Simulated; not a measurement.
Te on the S site in monolayer 1H MoS2. Level of theory: PBE, PAW (plane waves to 420 eV).

The input as run:

Input:
```yaml
crystal:
  lattice:
    - [12.7389504504, 0.0, 0.0]
    - [-6.3694752252, 11.0322547076, 0.0]
    - [0.0, 0.0, 20.0]
  atoms:
    - { symbol: Mo, position: [0.0819903683, 0.1685838513, 0.5015565188] }
    - { symbol: Te, position: [0.1671400188, 0.083461043, 0.6001779782] }
    - { symbol: S, position: [0.1671323216, 0.0834541385, 0.4266512494] }
    - { symbol: Mo, position: [0.0837218445, 0.4174053181, 0.4986541597] }
    - { symbol: S, position: [0.1674801424, 0.3373078042, 0.5780556219] }
    - { symbol: S, position: [0.1671870656, 0.332686102, 0.4217615767] }
    - { symbol: Mo, position: [0.0837209535, 0.6660897135, 0.4986513359] }
    - { symbol: S, position: [0.1672263407, 0.583503468, 0.5768026101] }
    - { symbol: S, position: [0.1674216277, 0.5835967725, 0.4203164881] }
    - { symbol: Mo, position: [0.0819984069, 0.9131820151, 0.5015566161] }
    - { symbol: S, position: [0.1674756267, 0.8299398084, 0.5780569677] }
    - { symbol: S, position: [0.1671826076, 0.8342703667, 0.4217552526] }
    - { symbol: Mo, position: [0.3374054106, 0.168599764, 0.5015559592] }
    - { symbol: S, position: [0.4206303032, 0.0830972655, 0.5780511639] }
    - { symbol: S, position: [0.416301397, 0.0833910963, 0.4217616042] }
    - { symbol: Mo, position: [0.3341389179, 0.4174755424, 0.4997540761] }
    - { symbol: S, position: [0.4206392923, 0.3373196399, 0.5780583638] }
    - { symbol: S, position: [0.4163063375, 0.332698115, 0.421755811] }
    - { symbol: Mo, position: [0.3339105635, 0.6668456107, 0.4987008411] }
    - { symbol: S, position: [0.4177180784, 0.5846467619, 0.5771934733] }
    - { symbol: S, position: [0.4168374053, 0.5828825846, 0.4207877044] }
    - { symbol: Mo, position: [0.3341328054, 0.9164350362, 0.4997511864] }
    - { symbol: S, position: [0.4177152676, 0.8328492051, 0.5771939846] }
    - { symbol: S, position: [0.4168406917, 0.8337338036, 0.4207863101] }
    - { symbol: Mo, position: [0.5844872718, 0.1668495999, 0.4986514121] }
    - { symbol: S, position: [0.6670729551, 0.0833470755, 0.5768064785] }
    - { symbol: S, position: [0.6669722378, 0.083144249, 0.4203145208] }
    - { symbol: Mo, position: [0.5844862046, 0.4174150375, 0.4986519354] }
    - { symbol: S, position: [0.6678656443, 0.3338221593, 0.5766010588] }
    - { symbol: S, position: [0.6669283641, 0.3333545959, 0.4202775447] }
    - { symbol: Mo, position: [0.5837249828, 0.6668402173, 0.4987017206] }
    - { symbol: S, position: [0.6670710784, 0.5835028494, 0.5768046012] }
    - { symbol: S, position: [0.6669700123, 0.5836012064, 0.4203135252] }
    - { symbol: Mo, position: [0.5837254995, 0.9166639677, 0.4987039485] }
    - { symbol: S, position: [0.6659256187, 0.8328516375, 0.5771918719] }
    - { symbol: S, position: [0.6676880422, 0.833735873, 0.4207917433] }
    - { symbol: Mo, position: [0.8331611682, 0.1668392693, 0.4986520302] }
    - { symbol: S, position: [0.913270824, 0.0831040894, 0.5780567481] }
    - { symbol: S, position: [0.9178956665, 0.0833931647, 0.4217563076] }
    - { symbol: Mo, position: [0.833784347, 0.4167793524, 0.4983056904] }
    - { symbol: S, position: [0.9167422747, 0.3338149199, 0.5766002133] }
    - { symbol: S, position: [0.9172163313, 0.3333491035, 0.4202815913] }
    - { symbol: Mo, position: [0.833161878, 0.6660912835, 0.4986504869] }
    - { symbol: S, position: [0.9167469382, 0.5827021927, 0.5765991631] }
    - { symbol: S, position: [0.917215256, 0.5836376135, 0.4202790732] }
    - { symbol: Mo, position: [0.8331015041, 0.9164436332, 0.4997534768] }
    - { symbol: S, position: [0.913275784, 0.8299486475, 0.578053016] }
    - { symbol: S, position: [0.9178969785, 0.8342819032, 0.421762062] }
basis:
  ecutwfc: 420
  ecutrho_ratio: 4
  xc_grid: 2
kpoints:
  mp_grid: { grid: [3, 3, 1] }
hamiltonian:
  xc: pbe
  dispersion: none
  pseudopotentials: { paw: { folder: ./paw }, kind: paw }
scf:
  n_extra_bands: 17
  occupations: { method: fermi_dirac, width: 0.01 }
checkpoint:
  read: qp0m0.run
  write: qp0m0.mesh.run
  write_every: 1000
  write_wavefunctions: false
output:
  forces: true
  eigenvalues: true
  eigenstates:
    kpoints:
      - [0.0, 0.0, 0.0]
    e_range: [-2.7, 2.7]
    localisation: true
```

Program output, shortened and rounded:

```
WARN the atoms were moved onto the symmetric positions of the space group found under crystal.symmetry.tolerance 1.0e-5 (fractional …
WARN at least one further symmetry operation maps every atom of the structure, as the run holds it, onto an atom to within 2.33e-5 (fractional), and is not …
WARN checkpoint.read: the run can stay near the saved state's solution: 41 site(s) moved relative to the saved geometry (max |Δs| = 8.556e-6 fractional) …
WARN dft: RAYON_NUM_THREADS=8 ignored (pool sized by the plan → 8); use --threads N
Pseudopotentials: kind: paw
Pseudopotential: Mo, paw, valence charge 14
Pseudopotential: Te, paw, valence charge 16
Pseudopotential: S, paw, valence charge 6
Functional definition: PBE
density extrapolation: transplant  |δρ|_rms = 2.401e-2 e/Å³  SAD shift = 3.908e-5 e/Å³
Crystal: 48 atoms, lattice volume = 2810.787 Å³
Basis set: ecut = 420 eV, 55003 PW (Γ), exchange–correlation on 180×180×270 points (8 copies of the dense FFT grid, shifted against one another)
Bands: 230, of which v1, the nominal top of the filled ones, is band 213 counted from 1 (212 counted from 0)
Symmetry: 2 space group operations
Space group: Cm (ITA 8), of the structure as read, at distance tolerance 1.4e-4 Å
k-points: 4 of 9 (time reversal used)
Initial density: read from a saved state, or passed on in memory by an earlier SCF of this step, an earlier step, the calling program or the single point that …
Initial wavefunctions: pseudopotential atomic-orbital guess
Eigensolver: davidson
Functional: x = pbe(κ = 0.804, μ = 0.219515), c = pbe(β = 0.066725)
iter 1 solved again at ethr=1.39e-7 eV; its pass at ethr=3.10e-3 eV (dr2=5.93e-4 eV) is discarded
SCF iter   1: F=—  HF=-114282.597299 eV  |F-HF|=—  |Δ(HF+E_count)|=         —  Δρ=1.49e-6  dr2=1.03e-7  ethr=1.39e-7  ⟨swp⟩=5.0  Hψ=8227  notcnv=0
all-band conjugate gradients solve this SCF's bands
preconditioner: auto → Resta (q_TF=auto, 1.992 Å⁻¹)
SCF iter   2: F=—  HF=-114282.595831 eV  |F-HF|=—  |Δ(HF+E_count)|=   1.47e-3  Δρ=1.47e-6  dr2=1.63e-7  ethr=2.43e-11  ⟨swp⟩=4.2  Hψ=3119  notcnv=0
SCF iter   3: F=-114282.595831 eV  HF=-114282.595831 eV  |F-HF|=4.16e-9  |Δ(HF+E_count)|=   1.52e-8  Δρ=6.91e-7  dr2=1.67e-8  ethr=2.35e-11  ⟨swp⟩=4.2  Hψ=3414  notcnv=0
SCF 1 converged in 3 iterations: F = -114282.595831 eV  dr2 = 1.67e-8
NSCF: frozen V_eff on 1 k-points
SCF converged after 3 iterations
Stability not checked: this state was not tested for a lower state beside it, because too few of the mixer's solves of this state at the end of the SCF gave a …
Free energy (F): -114282.595831 eV
Harris-Foulkes:  -114282.595831 eV  (|F-HF|=4.16e-9)
Internal energy: -114282.595831 eV  (E = F + TS)
E sigma→0 (E₀):  -114282.595831 eV
Fermi energy:    -0.030040 eV
--- Per-component energies (eV) ---
  E_band       = -7470.043569
  E_kinetic    = 10200.440316
  E_local      = -265306.382987  (includes V_loc(G=0)·N_el)
  E_nonlocal   = 3500.636632
  E_hartree    = 126779.688567
  E_xc         = -5698.540324
  E_vxc        = -6182.213498  (∫ρ·V_xc dr)
  E_paw        = -74919.858719  (= ΣΔE_a)
  E_vpaw       = -3241.895646  (= ΣTr[D̂ρ^β])
  E_aug_tail   = 0.000811  (compensation charges beyond the density's cutoff)
  E_ewald      = 91161.419873
  E_smearing   = -0.000000  (= −TS)
  E_closure    = -0.000000  (closes the sum)
  Σ components = -114282.595831   (vs F -114282.595831, Δ=0.00e0)
  [band-id]    e_kinetic+e_local+e_nonlocal+2·e_hartree+e_vxc+e_vpaw+e_augmentation_tail = -7470.037238   (vs E_band -7470.043569, Δ=6.33e-3)
--- Forces (eV/Å), atoms counted from 1 ---
  atom   1  Mo    -0.00401050     0.00238623    -0.00294261
  atom   2  Te    -0.00056657    -0.00032711     0.01373837
  atom   3  S      0.00001590     0.00000918    -0.00824924
  atom   4  Mo     0.00089282     0.00014687     0.00036230
  atom   5  S      0.00388269    -0.00676814     0.00017755
  atom   6  S     -0.00006281    -0.00084778     0.00074645
  atom   7  Mo     0.00057360     0.00069977     0.00036230
  atom   8  S     -0.00073007    -0.00042151    -0.00005964
  atom   9  S     -0.00049884    -0.00028801    -0.00057336
  atom  10  Mo     0.00006129    -0.00466631    -0.00294261
  atom  11  S     -0.00392003     0.00674658     0.00017755
  atom  12  S     -0.00076560     0.00036949     0.00074645
  atom  13  Mo     0.00357027     0.00206129    -0.00320114
  atom  14  S     -0.00785696     0.00008148     0.00032558
  atom  15  S     -0.00083948     0.00066914     0.00056769
  atom  16  Mo    -0.00022426    -0.00018423    -0.00112959
  atom  17  S     -0.00385791    -0.00684506     0.00032558
  atom  18  S      0.00015975    -0.00106158     0.00056769
  atom  19  Mo    -0.00036309    -0.00020963    -0.00023020
  atom  20  S      0.00022137    -0.00108336    -0.00059055
  atom  21  S     -0.00000791    -0.00139036     0.00100528
  atom  22  Mo    -0.00027168    -0.00010210    -0.00112959
  atom  23  S     -0.00082754     0.00073339    -0.00059055
  atom  24  S     -0.00120804     0.00068833     0.00100528
  atom  25  Mo    -0.00114831    -0.00063725     0.00047847
  atom  26  S      0.00017871     0.00048350    -0.00049645
  atom  27  S      0.00020594     0.00051624    -0.00035536
  atom  28  Mo    -0.00112603    -0.00067584     0.00047847
  atom  29  S      0.00145977     0.00084280    -0.00067292
  atom  30  S     -0.00017083    -0.00009863     0.00104119
  atom  31  Mo     0.00031876     0.00059215    -0.00036852
  atom  32  S      0.00050808    -0.00008698    -0.00049645
  atom  33  S      0.00055004    -0.00007977    -0.00035536
  atom  34  Mo     0.00067220    -0.00002002    -0.00036852
  atom  35  S      0.00104985     0.00060613    -0.00025074
  atom  36  S      0.00123470     0.00071286     0.00051692
  atom  37  Mo     0.00062898     0.00018735     0.00061835
  atom  38  S      0.00759255    -0.00082023     0.00038477
  atom  39  S      0.00021113    -0.00002928     0.00061262
  atom  40  Mo     0.00037728     0.00021782    -0.00010988
  atom  41  S     -0.00110161     0.00079971    -0.00053470
  atom  42  S      0.00048767    -0.00033654     0.00068646
  atom  43  Mo     0.00047674     0.00045104     0.00061835
  atom  44  S      0.00014176    -0.00135388    -0.00053470
  atom  45  S     -0.00004762     0.00059060     0.00068646
  atom  46  Mo     0.00097090     0.00056055    -0.00101032
  atom  47  S      0.00308594     0.00698545     0.00038477
  atom  48  S      0.00008021     0.00019748     0.00061262
  max |Σ_I F_I| component: 3.45e-5 eV/Å
--- Band table (eV) ---
  k-point 0: bands = [bands 202 to 223 of 230] ["-1.5749", "-1.5749", "-1.4985", "-1.4966", "-1.4966", "-1.4019", "-1.3898", "-1.3566", "-1.3566", "-1.2886", "-1.2886", "-0.8981", "1.1550", "1.1550", "1.2604", "1.2761", "1.2762", "1.2775", "1.2915", "1.2915", "1.2954", "1.3053"]
  k-point 1: bands = [bands 202 to 223 of 230] ["-1.5774", "-1.5326", "-1.4211", "-1.4125", "-1.3543", "-1.3484", "-1.3386", "-1.2586", "-1.1604", "-1.0578", "-1.0461", "-0.9424", "1.0292", "1.0387", "1.1026", "1.1251", "1.1695", "1.1880", "1.1944", "1.2297", "1.3053", "1.3374"]
  k-point 2: bands = [bands 202 to 223 of 230] ["-1.5774", "-1.5325", "-1.4210", "-1.4125", "-1.3542", "-1.3484", "-1.3387", "-1.2587", "-1.1604", "-1.0577", "-1.0461", "-0.9424", "1.0292", "1.0387", "1.1025", "1.1252", "1.1694", "1.1881", "1.1944", "1.2297", "1.3052", "1.3374"]
  k-point 3: bands = [bands 202 to 223 of 230] ["-1.6172", "-1.6112", "-1.5980", "-1.4636", "-1.4230", "-1.1769", "-1.1518", "-1.1490", "-1.0855", "-1.0674", "-1.0631", "-0.8694", "0.8090", "1.0050", "1.0300", "1.0356", "1.2029", "1.2303", "1.2566", "1.2660", "1.3030", "1.3049"]
```
